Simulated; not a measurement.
# A computed series for SiC: response to strain

Start from SiC in the zinc blende structure (space group F-43m, No. 216; a = 4.356 Å).

Strains are applied to the cell and any free atomic positions relax.

Method: r2SCAN/PAW, no spin-orbit coupling.

Candidates:
(a) isotropic strain −0.50 %
(b) isotropic strain −2.50 %
(c) isotropic strain −2.00 %

Notes on the quantities. energy relative to the base: free energy F.

**Question.** Order them by energy relative to the base, lowest first.

**Answer.** (a) isotropic strain −0.50 % (+1.7 meV/atom), (c) isotropic strain −2.00 % (+28 meV/atom), (b) isotropic strain −2.50 % (+44 meV/atom)

No phonon test of stability was made.
